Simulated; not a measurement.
Results of rVV10 (PAW) for MgO2H2 (P-3m1, No. 164).

Run with plane-wave cutoff 520 eV, 12×12×8 k mesh (along the axes of the cell as run), Fermi–Dirac smearing 0.01 eV, scalar-relativistic PAW data made under PBE.

Results at a series of volumes:

```csv
V (Å³/atom),E − E_lowest (meV/atom)
7.856,2.24
8.019,0.53
8.183,0.00
8.347,0.47
8.510,1.76
```

What bulk modulus B0 and pressure derivative B′ does a third-order Birch–Murnaghan fit give?

V0 = 8.183 Å³/atom, B0 = 48.5 GPa, B′ = 8.3 (fit to the energies at full precision).

Shape and atoms are relaxed at each volume.

Note: the bulk modulus comes from volumes at which shape and atoms were relaxed.

Computed values are for the static lattice.

It cost roughly 2.1 core-minutes of CPU time.

The program is a quantum-chemistry and plane-wave code.
